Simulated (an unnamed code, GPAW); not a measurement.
An unnamed-code input for a self-consistent single point of LuCl3 (P6_3/mmc, 8 atoms in the cell) (DFT, LDA (PW92), plane waves, PAW files made with PBE):

Unnamed-code input:
```yaml
# LuCl3
crystal:
  lattice:
    - [9.50177600, 0.00000000, 0.00000000]
    - [-4.75088800, 8.22877900, 0.00000000]
    - [0.00000000, 0.00000000, 3.48646000]
  atoms:
    - { symbol: Lu, position: [0.66666700, 0.33333300, 0.25000000] }
    - { symbol: Lu, position: [0.33333300, 0.66666700, 0.75000000] }
    - { symbol: Cl, position: [0.78410000, 0.21590000, 0.75000000] }
    - { symbol: Cl, position: [0.21590000, 0.78410000, 0.25000000] }
    - { symbol: Cl, position: [0.56820000, 0.78410000, 0.25000000] }
    - { symbol: Cl, position: [0.43180000, 0.21590000, 0.75000000] }
    - { symbol: Cl, position: [0.78410000, 0.56820000, 0.75000000] }
    - { symbol: Cl, position: [0.21590000, 0.43180000, 0.25000000] }
basis:
  ecutwfc: 420.0 eV
kpoints:
  mp_grid: { grid: [2, 2, 5] }
hamiltonian:
  xc: lda
  pseudopotentials: { paw: { folder: ./paw }, kind: paw }
scf:
  occupations: { method: fixed }
output:
  forces: true
  eigenvalues: true
  stress: true
```

Q: Write the same calculation as an input for GPAW.

A: This is the input that was run; spellings and numerical settings could be chosen otherwise.

```python
from ase import Atoms
from ase.units import GPa
from gpaw import GPAW, PW, FermiDirac

atoms = Atoms(['Lu', 'Lu', 'Cl', 'Cl', 'Cl', 'Cl', 'Cl', 'Cl'],
              cell=[[9.501776, 0.000000, 0.000000],
                    [-4.750888, 8.228779, 0.000000],
                    [0.000000, 0.000000, 3.486460]],
              positions=[[4.750893, 2.742924, 0.871615],
                         [-0.000005, 5.485855, 2.614845],
                         [6.424626, 1.776593, 2.614845],
                         [-1.673738, 6.452186, 0.871615],
                         [1.673738, 6.452186, 0.871615],
                         [3.077150, 1.776593, 2.614845],
                         [4.750888, 4.675592, 2.614845],
                         [0.000000, 3.553187, 0.871615]],
              pbc=True)

calc = GPAW(mode=PW(850),
            xc='LDA',
            kpts={'size': (2, 2, 5), 'gamma': True},
            occupations=FermiDirac(0.0),
            nbands=-4,
            convergence={'forces': 0.001, 'bands': -2},
            symmetry={'symmorphic': False, 'tolerance': 0.0005},
            maxiter=120,
            txt='-')

atoms.calc = calc

energy = atoms.get_potential_energy()
print('Energy (eV):', round(energy, 6))
forces = atoms.get_forces()
print('Forces (eV/Ang):')
print(forces.round(5))
stress = atoms.get_stress()
print('Stress (GPa, Voigt):', (stress / GPa).round(4))
```

Basis settings and potentials, where a program has them, do not carry over. This input uses DFT LDA (Perdew-Wang 92), plane waves, GPAW PAW datasets LDA (gpaw-data 1.0.1). LDA parametrisations can differ slightly between programs.

The starting cell comes from a database of computed structures (which also holds hypothetical and non-ambient phases and stackings), without a prior relaxation at this level. Its lattice was rescaled by a random factor within 2.5 % of one.
